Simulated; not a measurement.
The complex Ru vacancy + Cu on the Ru site in hcp Ru (the Ru site; Ru 2.66 Å away) and its isolated parts, neutral cells.

The numbers are results of PBE, PAW (plane waves to 420 eV), not measurements. Details: 48-site cell; 4×4×4 shifted k-points; no Hubbard U; not converged in cell size; the relaxation kept the symmetry of the starting site; flagged in the runs: for some of the defects a host that isn't quite at rest in this cell.

```json
[
 {"defect": "Ru vacancy", "charge": "0", "E_f, elements as references (eV)": "2.78"},
 {"defect": "Cu on the Ru site", "charge": "0", "E_f, elements as references (eV)": "0.89"}
]
```

Task: Is the complex bound, by how much, and in which charge state?

Result: The complex has charge 0 and E_f = 3.40 eV: 2.78 + 0.89 − (3.40) = 0.27 eV, bound.
